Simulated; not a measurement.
## What pressure 7 GPa does to NbSi2

Consider NbSi2 (space group P6_422, No. 181; a = 4.810 Å, c = 6.618 Å).

It is then changed as follows: cell and atoms relaxed at a pressure of 7 GPa.

Calculations: unnamed code, PBE, PAW, cutoff 420 eV, no spin-orbit coupling, earlier PAW set. k-mesh 11×11×7 (Γ-centred); smearing 0.05 eV (Fermi–Dirac).

```csv
quantity,base,changed,shift
lattice parameter a,4.810 Å,4.746 Å,-0.0647 Å
c/a ratio,1.376,1.381,+0.005
shortest interatomic distance,2.575 Å,2.547 Å,-0.0272 Å
enthalpy H = E + PV relative to the base's energy,–,+0.63 eV/atom,–
band gap,zero,zero,–
```

Final structure:

```
NbSi2
1.0
    4.74569     0.00000     0.00000
   -2.37285     4.10989     0.00000
    0.00000     0.00000     6.55246
Nb Si
3 6
Cartesian
  1.18642   2.05494   4.36831
 -1.18642   2.05494   2.18415
  2.37285   0.00000   0.00000
  1.23750   3.45440   2.18415
  2.37285   2.79891   0.00000
 -1.23750   3.45440   4.36831
  1.13534   0.65549   2.18415
  0.00000   1.31098   0.00000
  3.61035   0.65549   4.36831
```

Load acts through the strain it causes; cell and atoms are relaxed under it. Whether these cells are dynamically stable was not tested. No other phases were tried under pressure. All final runs are without spin polarisation. An odd electron count without spin: NbSi2.
